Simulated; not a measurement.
## What pressure 5 GPa does to TiAl

The parent structure is TiAl in the CsCl type structure (space group Pm-3m, No. 221; a = 3.156 Å; a cell from a computed database). This is not the stable phase of TiAl at ambient conditions, which is the tetragonal L1₀ structure (γ-TiAl).

Modification: cell and atoms relaxed at a pressure of 5 GPa.

Calculations: PBEsol (PAW; 420 eV plane waves; no spin-orbit coupling). Settings: 15×15×15 k-points, 0.05 eV Fermi–Dirac smearing.

The density rises by 0.16 g/cm³, from 3.95 g/cm³ to 4.11 g/cm³ and the shortest interatomic distance shrinks by 0.035 Å to 2.698 Å. The enthalpy H = E + PV relative to the base's energy amounts to +0.48 eV/atom and the band gap remains zero.

Load acts through the strain it causes; cell and atoms are relaxed under it. Stability against distortions was not tested. No other phases were tried under pressure. The final runs are not spin-polarised. An odd electron count without spin: TiAl. TiAl has a high density of states at the Fermi level and may be magnetic at this level.
